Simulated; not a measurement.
Structures of equal composition on the (110) surface of bcc W: a layer of Pd in place of the second plane; a layer of Pd in place of the third plane. The slabs share one bottom face, and each structure is named by its start. These are constructed structures in small cells; real faces may alloy, dewet or reconstruct in larger ones, and not all known structures of the face are among them. Slabs of about 11 Å, Fermi-Dirac smearing of 0.1 eV. Bottom of the slabs: a bare face, its two planes held. Relaxed from the named starts with such symmetry as they have, on meshes of like density; energies extrapolated to zero smearing; spin only where a row says so; no spin-orbit coupling, no U. Brackets mark spin-polarised runs, whose order is one that fits the cell.

These are PBE (plane waves to 420 eV, PAW) values and carry that method's errors.

Q: Rank these by energy per 1x1 cell (lowest first), as PBE gives it.

A: a layer of Pd in place of the third plane (0.000 eV), a layer of Pd in place of the second plane (0.228 eV)
